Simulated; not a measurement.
Response to strain in CdTe

Start from CdTe in the zinc blende structure (space group F-43m, No. 216; a = 6.489 Å). Axes: x, y, z lie along the cube axes.

Strains are applied to the cell with the other cell strains held at zero, and any free atomic positions relax.

The values are results of PBEsol, PAW, 420 eV (scalar-relativistic without spin-orbit coupling), not measurements.

Notes on the quantities. energy relative to the base: free energy F.

```json
[
 {"uniaxial strain ε_zz (%)": "0", "energy relative to the base (meV/atom)": "0.0"},
 {"uniaxial strain ε_zz (%)": "0.5", "energy relative to the base (meV/atom)": "?"},
 {"uniaxial strain ε_zz (%)": "1", "energy relative to the base (meV/atom)": "0.5"},
 {"uniaxial strain ε_zz (%)": "1.5", "energy relative to the base (meV/atom)": "1.2"},
 {"uniaxial strain ε_zz (%)": "2", "energy relative to the base (meV/atom)": "2.2"},
 {"uniaxial strain ε_zz (%)": "2.5", "energy relative to the base (meV/atom)": "3.4"},
 {"uniaxial strain ε_zz (%)": "3", "energy relative to the base (meV/atom)": "4.9"}
]
```

Q: Fit ΔE = Aε² + Bε³ (ε in %) to the rows shown and predict the withheld row.

A: Least squares on the printed values gives A = 0.536 and B = 0.0031 meV/atom (largest residual 0.0 meV/atom); this predicts 0.1 meV/atom, and the run gives 0.1 meV/atom, in agreement to the one decimal printed. The cubic term is too small to resolve from energies rounded to 0.1 meV/atom, so neither the size nor the sign of B should be read as a property of CdTe; the response is quadratic within the rounding.

Whether these cells are dynamically stable was not tested.
